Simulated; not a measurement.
Response to strain in Ir

The parent structure is Ir in the fcc (Cu type) structure (space group Fm-3m, No. 225; a = 3.845 Å; relaxed with 0.1 eV smearing). Axes: x, y, z lie along the cube axes.

Strains are applied to the cell and any free atomic positions relax; under biaxial strain the out-of-plane vector relaxes too.

Level of theory: plane-wave PAW DFT at the r2SCAN level (unnamed code 500 eV), spin-orbit coupling left out.

Candidates:
(a) biaxial strain −2.00 %, plane normal [001], relaxed out of plane
(b) biaxial strain −0.50 %, plane normal [001], relaxed out of plane
(c) biaxial strain −1.50 %, plane normal [001], relaxed out of plane

**Question.** Order them by out-of-plane strain, lowest first.

**Answer.** (b) biaxial strain −0.50 %, plane normal [001], relaxed out of plane (+0.40 %), (c) biaxial strain −1.50 %, plane normal [001], relaxed out of plane (+1.20 %), (a) biaxial strain −2.00 %, plane normal [001], relaxed out of plane (+1.61 %)

Stability against distortions was not tested. All final runs are without spin polarisation.
